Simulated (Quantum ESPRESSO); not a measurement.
# A self-consistent single point of Au (Fm-3m, 1 atom in the cell) with Quantum ESPRESSO

Computed with PBE, GBRV 1.5 ultrasoft (PBE) pseudopotentials (plane waves; Quantum ESPRESSO 7.5).

Input as run:

```fortran
&CONTROL
  calculation = 'scf'
  prefix = 'run'
  outdir = './work'
  pseudo_dir = './'
  verbosity = 'high'
  tprnfor = .true.
  tstress = .true.
/
&SYSTEM
  ibrav = 2
  celldm(1) = 8.000835850
  nat = 1
  ntyp = 1
  ecutwfc = 40
  ecutrho = 320
  occupations = 'smearing'
  smearing = 'gaussian'
  degauss = 0.0073499
/
&ELECTRONS
  conv_thr = 1.0e-11
  mixing_beta = 0.7
/
ATOMIC_SPECIES
Au   196.9666  au_pbe_v1.uspp.F.UPF
ATOMIC_POSITIONS {angstrom}
Au    0.000000000    0.000000000    0.000000000
K_POINTS {automatic}
18 18 18  0 0 0
```

Output (repeated stretches shortened):

```
     G-vector sticks info
     --------------------
     sticks:   dense  smooth     PW     G-vecs:    dense   smooth      PW
     Sum         703     361    121                12339     4381     893

     bravais-lattice index     =            2
     lattice parameter (alat)  =       8.0008  a.u.
     unit-cell volume          =     128.0401 (a.u.)^3
     number of atoms/cell      =            1
     number of atomic types    =            1
     number of electrons       =        11.00
     number of Kohn-Sham states=           10
     kinetic-energy cutoff     =      40.0000  Ry
     charge density cutoff     =     320.0000  Ry
     scf convergence threshold =      1.0E-11
     mixing beta               =       0.7000
     number of iterations used =            8  plain     mixing
     Exchange-correlation= SLA  PW   PBE  PBE
                           (   1   4   3   4   0   0   0)

     crystal axes: (cart. coord. in units of alat)
               a(1) = (  -0.500000   0.000000   0.500000 )
               a(2) = (   0.000000   0.500000   0.500000 )
               a(3) = (  -0.500000   0.500000   0.000000 )

     reciprocal axes: (cart. coord. in units 2 pi/alat)
               b(1) = ( -1.000000 -1.000000  1.000000 )
               b(2) = (  1.000000  1.000000  1.000000 )
               b(3) = ( -1.000000  1.000000 -1.000000 )

     ./au_pbe_v1.uspp.F.UPF
     Pseudo is Ultrasoft + core correction, Zval = 11.0
     Using radial grid of  985 points,  7 beta functions with:
     Q(r) pseudized with  6 coefficients,  rinner =    1.900   1.900   1.900
                                                       1.900   1.900   1.900
                                                       1.900

     atomic species   valence    mass     pseudopotential
     Au               11.00   196.96660     Au( 1.00)

     48 Sym. Ops., with inversion, found

     point group O_h (m-3m)
     there are 10 classes
   Cartesian axes

     site n.     atom                  positions (alat units)
         1        Au     tau(   1) = (   0.0000000   0.0000000   0.0000000  )

   Crystallographic axes

     site n.     atom                  positions (cryst. coord.)
         1        Au     tau(   1) = (  0.0000000  0.0000000  0.0000000  )

     number of k points=   195  Gaussian smearing, width (Ry)=  0.0073
                       cart. coord. in units 2pi/alat
        k(    1) = (   0.0000000   0.0000000   0.0000000), wk =   0.0003429
        k(    2) = (  -0.0555556   0.0555556  -0.0555556), wk =   0.0027435
        k(    3) = (  -0.1111111   0.1111111  -0.1111111), wk =   0.0027435
   [... 192 lines left out ...]

     Dense  grid:    12339 G-vectors     FFT dimensions: (  36,  36,  36)

     Smooth grid:     4381 G-vectors     FFT dimensions: (  24,  24,  24)

     Initial potential from superposition of free atoms

     starting charge      10.9999, renormalised to      11.0000

     Self-consistent Calculation

     iteration #  1     ecut=    40.00 Ry     beta= 0.70
     Davidson diagonalization with overlap

---- Real-time Memory Report at c_bands before calling an iterative solver
           113 MiB given to the printing process from OS
            32 MiB allocation reported by mallinfo(arena+hblkhd)
------------------
     ethr =  1.00E-02,  avg # of iterations =  4.7

     Threshold (ethr) on eigenvalues was too large:
     Diagonalizing with lowered threshold

     Davidson diagonalization with overlap

---- Real-time Memory Report at c_bands before calling an iterative solver
           133 MiB given to the printing process from OS
            38 MiB allocation reported by mallinfo(arena+hblkhd)
------------------
     ethr =  5.77E-04,  avg # of iterations =  1.3

     total energy              =    -114.96161078 Ry
     estimated scf accuracy    <       0.06312087 Ry

     iteration #  2     ecut=    40.00 Ry     beta= 0.70
     Davidson diagonalization with overlap

---- Real-time Memory Report at c_bands before calling an iterative solver
           134 MiB given to the printing process from OS
            39 MiB allocation reported by mallinfo(arena+hblkhd)
------------------
     ethr =  5.74E-04,  avg # of iterations =  2.1

     total energy              =    -114.97935190 Ry
     estimated scf accuracy    <       0.03542474 Ry

     iteration #  3     ecut=    40.00 Ry     beta= 0.70
     Davidson diagonalization with overlap

---- Real-time Memory Report at c_bands before calling an iterative solver
           134 MiB given to the printing process from OS
            39 MiB allocation reported by mallinfo(arena+hblkhd)
------------------
     ethr =  3.22E-04,  avg # of iterations =  1.6

     total energy              =    -114.98654464 Ry
     estimated scf accuracy    <       0.00007416 Ry

   [... 4 blocks of this kind left out ...]

     iteration #  8     ecut=    40.00 Ry     beta= 0.70
     Davidson diagonalization with overlap

---- Real-time Memory Report at c_bands before calling an iterative solver
           135 MiB given to the printing process from OS
            40 MiB allocation reported by mallinfo(arena+hblkhd)
------------------
     ethr =  2.40E-12,  avg # of iterations =  3.8

     total energy              =    -114.98667133 Ry
     estimated scf accuracy    <          5.3E-11 Ry

     iteration #  9     ecut=    40.00 Ry     beta= 0.70
     Davidson diagonalization with overlap

---- Real-time Memory Report at c_bands before calling an iterative solver
           135 MiB given to the printing process from OS
            40 MiB allocation reported by mallinfo(arena+hblkhd)
------------------
     ethr =  4.85E-13,  avg # of iterations =  1.8

     End of self-consistent calculation

          k = 0.0000 0.0000 0.0000 (   537 PWs)   bands (ev):

     4.5439   9.1557   9.1557   9.1557  10.4017  10.4017  27.9955  31.3703
    31.3703  31.3703

     occupation numbers
     1.0000   1.0000   1.0000   1.0000   1.0000   1.0000   0.0000   0.0000
     0.0000   0.0000

          k =-0.0556 0.0556-0.0556 (   534 PWs)   bands (ev):

     4.6418   9.1274   9.1872   9.1872  10.3883  10.3883  28.0897  30.6378
    31.4605  31.4605

     occupation numbers
     1.0000   1.0000   1.0000   1.0000   1.0000   1.0000   0.0000   0.0000
     0.0000   0.0000

   [... 193 blocks of this kind left out ...]

     the Fermi energy is    13.2458 ev

!    total energy              =    -114.98667133 Ry
     estimated scf accuracy    <          4.6E-14 Ry
     smearing contrib. (-TS)   =      -0.00009643 Ry
     internal energy E=F+TS    =    -114.98657490 Ry

     The total energy is F=E-TS. E is the sum of the following terms:
     one-electron contribution =       7.08434083 Ry
     hartree contribution      =       9.46795674 Ry
     xc contribution           =     -62.20007819 Ry
     ewald contribution        =     -69.33879427 Ry

     convergence has been achieved in   9 iterations

     Forces acting on atoms (cartesian axes, Ry/au):

     atom    1 type  1   force =     0.00000000    0.00000000    0.00000000

     Total force =     0.000000     Total SCF correction =     0.000000

          total   stress  (Ry/bohr**3)                   (kbar)     P=      -68.29
  -0.00046424   0.00000000  -0.00000000          -68.29        0.00       -0.00
   0.00000000  -0.00046424  -0.00000000            0.00      -68.29       -0.00
  -0.00000000   0.00000000  -0.00046424           -0.00        0.00      -68.29

   JOB DONE.
```

The run converged in 9 iterations.

The starting cell comes from a database of computed structures (which also holds hypothetical and non-ambient phases and stackings), without a prior relaxation at this level. Its lattice was rescaled by a random factor within 2.5 % of one. With a pressure of about -7 GPa the cell is away from its equilibrium volume at this level.

Cost on one core of a shared machine: roughly 40 s.
